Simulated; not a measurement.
# Response to strain in CdSiP2

Base system: CdSiP₂ in the chalcopyrite structure (space group I-42d, No. 122; a = 5.724 Å, c = 10.582 Å). Axes: x, y, z lie along a, b, c of the conventional cell.

Strains are applied to the cell and any free atomic positions relax; under biaxial strain the out-of-plane vector relaxes too; under stress the whole cell relaxes.

Level of theory: PBE (PAW, spin-orbit coupling left out).

Notes on the quantities. pressure: mean of the normal stresses, compression positive; energy relative to the base: free energy F.

| change | electron mass | pressure | band gap | volume per atom | energy relative to the base |
|---|---|---|---|---|---|
| base | 0.70 mₑ along c, 0.28 mₑ across (at Γ) | -0.01 GPa | 1.42 eV | 21.67 Å³ | 0 meV/atom |
| biaxial strain +0.81 %, plane normal [001], relaxed out of plane | 0.70 mₑ out of plane, 0.29 mₑ in plane (at Γ) | -0.52 GPa | 1.35 eV | 21.81 Å³ | +0.9 meV/atom |
| isotropic strain −2.31 % | 0.69 mₑ along c, 0.27 mₑ across (at Γ) | 6.14 GPa | 1.27 eV | 20.20 Å³ | +26 meV/atom |
| isotropic strain +1.80 % | 0.11 mₑ along c, 0.12 mₑ across (at Γ) | -3.54 GPa | 1.38 eV | 22.86 Å³ | +14 meV/atom |
| uniaxial strain ε_xx = −1.40 % | ___ | ___ | 1.43 eV | 21.37 Å³ | ___ |
| uniaxial stress, 5 GPa compression along z | 0.63 mₑ along k, 0.22 mₑ across (off the special points) | – | 0.45 eV | 20.81 Å³ | +58 meV/atom |
| tensor shear ε_yz = −2.13 % | 0.69 mₑ along z, 0.28 mₑ across (at Γ) | 0.01 GPa | 1.34 eV | 21.66 Å³ | +6.5 meV/atom |
| tensor shear ε_xz = +2.04 % | 0.69 mₑ along z, 0.28 mₑ across (at Γ) | 0.01 GPa | 1.34 eV | 21.66 Å³ | +6.0 meV/atom |

Task: Some entries are withheld; estimate them.

Result: 
- uniaxial strain ε_xx = −1.40 %, electron mass: 0.70 mₑ along z, 0.28 mₑ across (at Γ)
- uniaxial strain ε_xx = −1.40 %, pressure: 1.09 GPa
- uniaxial strain ε_xx = −1.40 %, energy relative to the base: +1.5 meV/atom

Masses are band curvatures over ±0.01 Å⁻¹ around the edge. Along k means along the line from Γ to the band edge. Stability under load was not tested beyond the relaxation. Labels are those of the standard path for the cell's own space group.
